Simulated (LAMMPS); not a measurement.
MD of Al (fcc) at zero pressure, 2048 atoms, as a liquid; each row is its own run.

Level of theory: classical MD, pair style adp, file AlCu.adp (LAMMPS).

| T (K) | volume (Å³/atom) |
|---|---|
| 650 | 17.866 |
| 750 | 18.051 |
| 930 | 18.371 |
| 1030 | 18.556 |
| 1170 | 18.822 |
| 1210 | 18.891 |
| 1310 | 19.072 |
| 1490 | 19.401 |

Question: Fit a straight line, y = a + b x, to these rows (x is the first column, y the second) and predict the run at x = 840.

Answer: Least squares gives a = 16.676 and b = 0.001829. At x = 840 the fit predicts 18.213 Å³/atom. The run itself gave 18.207 ± 0.002 Å³/atom, so the fit is 0.033 % high.

Caution (rows 650; 750; 840; 930; 1030): this liquid lies under the melting point of about 1050 K that EAM-type AlCu.adp gives, so it is undercooled.
